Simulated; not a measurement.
**PBE against PBEsol: TiO2, pressure 7.5 GPa**

The reference is TiO2 in the rutile structure (space group P4_2/mnm, No. 136; a = 4.643 Å, c = 2.964 Å).

(Cell as relaxed with PBE.)

Levels (PAW): PBE (420 eV, spin-orbit coupling left out); PBEsol (420 eV, spin-orbit coupling left out).

Each level relaxes its own structure.

| base | PBE | PBEsol |
|---|---|---|
| volume per atom | 10.65 Å³ | 10.33 Å³ |
| lattice parameter a | 464.3 pm | 459.1 pm |
| band gap | 1.86 eV | 1.87 eV |

Perturbation: a hydrostatic pressure of 7.5 GPa.

| quantity | PBE | PBEsol |
|---|---|---|
| electron mass | 0.56 mₑ along c, 1.1 mₑ across (at Γ) | ___ |
| valence-band top at Γ (three highest levels, from the VBM) | 0.00, -0.46, -0.46 eV | ___ |
| gap character | direct at Γ | ___ |
| volume per atom | 10.30 Å³ | ___ |

### Question
Given the PBE results, estimate those of PBEsol.

### Answer

- electron mass, PBEsol: 0.52 mₑ along c, 1.1 mₑ across (at Γ)
- valence-band top at Γ (three highest levels, from the VBM), PBEsol: 0.00, -0.48, -0.48 eV
- gap character, PBEsol: direct at Γ
- volume per atom, PBEsol: 10.01 Å³

PBE's volume per atom lies 0.29 Å³ above PBEsol's (2.9 %); the two agree on the gap character. Neither level is exact; PBEsol is the comparison here, not a measurement.

Load acts through the strain it causes; cell and atoms are relaxed under it. Effective masses come from finite differences of ±0.01 Å⁻¹. No phonon test of stability was made. No other phases were tried under pressure. The final runs are not spin-polarised.
